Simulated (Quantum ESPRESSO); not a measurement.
A working Quantum ESPRESSO input for ZnCu2GeTe4 (I-42m, 8 atoms in the cell) (DFT, LDA (PZ), plane waves, PSlibrary PAW (LDA) pseudopotentials):

```fortran
&CONTROL
    calculation = 'scf'
    outdir = './work'
    pseudo_dir = './'
    tprnfor = .true.
    tstress = .true.
/
&SYSTEM
    ibrav = 0
    nat = 8
    ntyp = 4
    ecutwfc = 55
    ecutrho = 330
    occupations = 'smearing'
    smearing = 'fd'
    degauss = 0.0073499
/
&ELECTRONS
    conv_thr = 1.0d-9
/
ATOMIC_SPECIES
Zn    65.3800  Zn.pz-dn-kjpaw_psl.1.0.0.UPF
Cu    63.5460  Cu.pz-dn-kjpaw_psl.1.0.0.UPF
Ge    72.6300  Ge.pz-n-kjpaw_psl.1.0.0.UPF
Te   127.6000  Te.pz-n-kjpaw_psl.1.0.0.UPF
ATOMIC_POSITIONS {crystal}
Zn    0.0000000000    0.0000000000    0.0000000000
Cu    0.7500000000    0.2500000000    0.5000000000
Cu    0.2500000000    0.7500000000    0.5000000000
Ge    0.5000000000    0.5000000000    0.0000000000
Te    0.3844900000    0.3844900000    0.5025200000
Te    0.6155100000    0.1180300000    0.0000000000
Te    0.8819700000    0.8819700000    0.4974800000
Te    0.1180300000    0.6155100000    0.0000000000
K_POINTS {automatic}
5 5 5  1 1 1
CELL_PARAMETERS {angstrom}
  -3.0466250000     3.0466250000     6.0336250000
   3.0466250000    -3.0466250000     6.0336250000
   3.0466250000     3.0466250000    -6.0336250000
```

The run converged in 12 iterations: free energy E − TS -30172.5197 eV; Fermi level (on the code's own zero) 5.41 eV; pressure -4.19 GPa; largest force (vector length) 0.154 eV/Å. Each of these slips is then made, one at a time:

(1)
```diff
-K_POINTS {automatic}
-5 5 5  1 1 1
+K_POINTS {gamma}
```

(2)
```diff
-    ecutwfc = 55
+    ecutwfc = 55.0
-Te    0.1180300000    0.6155100000    0.0000000000
+Te    0,1180300000    0,6155100000    0,0000000000
```

(3)
```diff
-ATOMIC_POSITIONS {crystal}
+ATOMIC_POSITIONS {angstrom}
-Cu    0.7500000000    0.2500000000    0.5000000000
-Cu    0.2500000000    0.7500000000    0.5000000000
-Ge    0.5000000000    0.5000000000    0.0000000000
-Te    0.3844900000    0.3844900000    0.5025200000
-Te    0.6155100000    0.1180300000    0.0000000000
-Te    0.8819700000    0.8819700000    0.4974800000
-Te    0.1180300000    0.6155100000    0.0000000000
+Cu    0.7499998627    0.2499999542    0.4999944365
+Cu    0.2499999542    0.7499998627    0.4999944365
+Ge    0.4999999085    0.4999999085    0.0000000000
+Te    0.3844901682    0.3844901682    0.5025164918
+Te    0.6155096488    0.1180323458    0.0000000000
+Te    0.8819705179    0.8819705179    0.4974784149
+Te    0.1180323458    0.6155096488    0.0000000000
```

Question: How does each altered input end?

Answer: 
(1) A single k-point for a small cell. The run converged in 13 iterations without an error; against the sound input the free energy rises by 280 meV/atom, the pressure goes from -4.19 to 1.02 GPa and the largest force goes from 0.154 to 1.013 eV/Å.

(2) Decimal commas. The program stopped before any SCF iteration.
```
Error in routine card_atomic_positions (1):
Error while parsing atomic position card.
```

(3) Fractional and Cartesian coordinates mixed up. The program stopped before any SCF iteration.
```
Error in routine cdiaghg (66):
S matrix not positive definite
```

The starting cell comes from a database of computed structures (which also holds hypothetical and non-ambient phases and stackings), without a prior relaxation at this level. Spin polarisation is off. In the base run, with a pressure of about -4 GPa the cell is away from its equilibrium volume at this level. The run gives no clean gap (levels at the Fermi energy touch, overlap or are partly filled at this smearing), which alone does not show that the compound is a metal.

Left out of this page: 4 runs of the series outside the window shown, repeating another row's setting, or not comparable.
